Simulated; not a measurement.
Li interstitial in diamond (start: void with 4C nearest; 64-site cell, 2×2×2 shifted sampling). The numbers are results of PBE, PAW (plane waves to 420 eV), not measurements. Total energies of the charge states, counted from that of charge +1, and their image corrections (point charge with alignment); the host's valence-band maximum lies at 13.244 eV on the cells' energy zero and its gap is 4.13 eV.

```
charge         moment (μB)  E − E(first) (eV)  correction (eV)
------  ------------------  -----------------  ---------------
+1      not spin-polarised              0.000            0.581
0                      1.0             17.825            0.000
```

**Question.** Derive the transition levels above the valence-band maximum and say which of them are thermodynamic.

**Answer.** A level is the Fermi energy at which two charges have equal formation energy: ε(q/q′) = [E(q′) + corr(q′) − E(q) − corr(q)] / (q − q′) − E_VBM.
ε(+1/0) = [(17.825 + 0.000) − (0.000 + 0.581)] / 1 − 13.244 = 4.00 eV
Thermodynamic levels at least 0.1 eV inside the gap: (+1/0) at 4.00 eV. The value holds to tenths of an eV in this cell, which is as much as its distance from the conduction band, so the cell doesn't settle whether the level truly lies in the gap or the neutral state is a shallow donor's. Only the charges listed were compared. The geometries come from one start.
